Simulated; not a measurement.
**Refining one setting for Zn3N2 (Ia-3, 40 atoms in the cell)**

```
Zn3N2
1.0
   -4.81048     4.81048     4.81048
    4.81048    -4.81048     4.81048
    4.81048     4.81048    -4.81048
N Zn
16 24
Direct
  0.50000   0.50000   0.50000
  0.50000   0.00000   0.00000
  0.00000   0.00000   0.50000
  0.00000   0.50000   0.00000
  0.25000   0.71650   0.46650
  0.75000   0.78350   0.03350
  0.46650   0.25000   0.71650
  0.03350   0.75000   0.78350
  0.71650   0.46650   0.25000
  0.78350   0.03350   0.75000
  0.75000   0.28350   0.53350
  0.25000   0.21650   0.96650
  0.53350   0.75000   0.28350
  0.96650   0.25000   0.21650
  0.28350   0.53350   0.75000
  0.21650   0.96650   0.25000
  0.53610   0.77370   0.54340
  0.73030   0.99270   0.95660
  0.76970   0.72630   0.26240
  0.96390   0.50730   0.23760
  0.54340   0.53610   0.77370
  0.95660   0.73030   0.99270
  0.26240   0.76970   0.72630
  0.23760   0.96390   0.50730
  0.77370   0.54340   0.53610
  0.99270   0.95660   0.73030
  0.72630   0.26240   0.76970
  0.50730   0.23760   0.96390
  0.46390   0.22630   0.45660
  0.26970   0.00730   0.04340
  0.23030   0.27370   0.73760
  0.03610   0.49270   0.76240
  0.45660   0.46390   0.22630
  0.04340   0.26970   0.00730
  0.73760   0.23030   0.27370
  0.76240   0.03610   0.49270
  0.22630   0.45660   0.46390
  0.00730   0.04340   0.26970
  0.27370   0.73760   0.23030
  0.49270   0.76240   0.03610
```

Method: PBE (plane waves, PAW).

The starting cell was generated: these elements placed on a structure prototype, without a prior relaxation; it need not be a known phase or ordering of this composition. Its lattice was rescaled by a random factor within 2.5 % of one. In the base run, with a pressure of about 11 GPa the cell is away from its equilibrium volume at this level. The program's pressure includes its estimate of the finite-basis (Pulay) stress. The run gives no clean gap (levels at the Fermi energy touch, overlap or are partly filled at this smearing), which alone does not show that the compound is a metal.

Held fixed: kpoints.mp_grid.grid = 3 3 3; hamiltonian.xc = pbe; hamiltonian.pseudopotentials = {kind: paw} (the program's default PAW files); scf.occupations.method = cold; scf.occupations.width = 0.1 eV.

ΔF is the free energy per atom less that of the last row (1e-12 eV).

The program starts here from atomic densities corrected by a trained network and corrects its stress for the error left by an unfinished SCF, so loose thresholds cost less than they might elsewhere.

```
scf.convergence.dr2_threshold  ΔF (meV/atom)  pressure (GPa)  largest force (eV/Å)  iterations
-----------------------------  -------------  --------------  --------------------  ----------
0.1 eV                                  0.07           10.80                 0.853           2
0.01 eV                                 0.07           10.80                 0.853           2
0.001 eV                                0.00           10.84                 0.854           4
0.0001 eV                               0.00           10.84                 0.854           5
1e-05 eV                                0.00           10.84                 0.854           6
1e-06 eV                                0.00           10.84                 0.854           6
1e-08 eV                                0.00           10.84                 0.854           8
1e-10 eV                                0.00           10.84                 0.854          10
1e-12 eV                                0.00           10.84                 0.854          12
```

Pressure within 0.1 GPa of the last row: from scf.convergence.dr2_threshold = 0.1 eV on, the coarsest one. The value it settles on is 10.84 GPa at this level of theory and with the other settings as held.

Largest force within 0.02 eV/Å of the last row: from scf.convergence.dr2_threshold = 0.1 eV on, the coarsest one. The value it settles on is 0.854 eV/Å at this level of theory and with the other settings as held.

Keys are those of the program.
